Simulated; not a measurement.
The parent structure is AlN in the wurtzite structure (space group P6_3mc, No. 186; a = 3.114 Å, c = 4.984 Å).

Structures relaxed with PBEsol/PAW, no SOC.

Base:

Simulated powder pattern, Cu Kα1, λ = 1.54056 Å (kinematic, ideal powder, no thermal factors, no anomalous dispersion; the 10 strongest lines at most, above 2 %, up to 2θ = 90°):

| 2θ (°) | I/Imax (%) | hkl |
|---|---|---|
| 33.19 | 100 | (100) |
| 36.01 | 62 | (002) |
| 37.90 | 94 | (101) |
| 49.78 | 34 | (102) |
| 59.31 | 61 | (110) |
| 66.00 | 54 | (103) |
| 69.68 | 8.9 | (200) |
| 71.38 | 43 | (112) |
| 72.57 | 15 | (201) |
| 81.02 | 7.3 | (202) |

Now apply this change: every N is replaced by As, then cell and atoms are relaxed.

Predict the new powder pattern.


Simulated powder pattern, Cu Kα1, λ = 1.54056 Å (kinematic, ideal powder, no thermal factors, no anomalous dispersion; the 10 strongest lines at most, above 2 %, up to 2θ = 90°):

```csv
2θ (°),I/Imax (%),hkl
25.67,68,(100)
27.08,48,(002)
29.09,100,(101)
37.66,29,(102)
45.26,57,(110)
49.11,59,(103)
53.54,42,(112)
54.71,17,(201)
68.99,21,(203)
86.42,23,(213)
```

The indices refer to each structure's own conventional cell; one index is shown for lines that coincide.

Stability against distortions was not tested. For AlAs in this form, whether it has been made was not checked. This is not the structure that AlAs has at room temperature and ambient pressure.
